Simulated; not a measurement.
Take BN in the h-BN type structure (space group P6_3/mmc, No. 194; a = 2.506 Å, c = 6.616 Å; layered, stacked along the Cartesian z axis) as the base. Axes: x lies along a and z along c of the hexagonal cell.

All numbers come from Kohn–Sham DFT with the PBE-D3(BJ) functional, run with PAW and 420 eV plane waves, no spin-orbit coupling, earlier PAW set.

It is then changed as follows: uniaxial strain ε_xx = −0.92 %, all other strain components held at zero; the atoms relax in the strained cell.

Question: Predict the stress tensor and what it implies for the stiffness.

Answer: Stress of the strained cell less that of the base (GPa, compression positive):
```
   8.30    0.00    0.00
   0.00    1.90    0.00
   0.00    0.00   -0.02
```

Then −Δσ_ii/ε with ε = -0.0092 gives relaxed-ion elastic constants: C11 ≈ 902 GPa and C12 ≈ 207 GPa.

Stability against distortions was not tested.
